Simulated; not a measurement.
Take CdS in the zinc blende structure (space group F-43m, No. 216) as the base.

```yaml
crystal:
  lattice:
    - [0.00000, 2.91212, 2.91212]
    - [2.91212, 0.00000, 2.91212]
    - [2.91212, 2.91212, 0.00000]
  atoms:
    - { symbol: Cd, position: [0.00000, 0.00000, 0.00000] }
    - { symbol: S, position: [0.25000, 0.25000, 0.25000] }
```

Cartesian axes are those of the cell as printed.

All numbers come from PBEsol, without spin-orbit coupling.

Base values:

```
Property               Result
-------------  --------------
Band gap              1.01 eV
Electron mass  0.11 mₑ (at Γ)
```

It is then changed as follows: tensile biaxial strain of 3.00 % in the plane normal to [001], as in epitaxy on a mismatched substrate; the out-of-plane cell vector and the atoms relax.

Problem. Estimate the effect on the band gap.

Solution. The band gap decreases by 0.16 eV, from 1.01 eV to 0.85 eV.

Problem. How does this affect the out-of-plane strain?

Solution. The out-of-plane strain comes out as -4.59 %.

Problem. Estimate the effect on the electron mass.

Solution. The electron mass goes from 0.11 mₑ (at Γ) to 0.10 mₑ out of plane, 0.11 mₑ in plane (at Γ).

Masses are band curvatures over ±0.01 Å⁻¹ around the edge. No phonon test of stability was made.
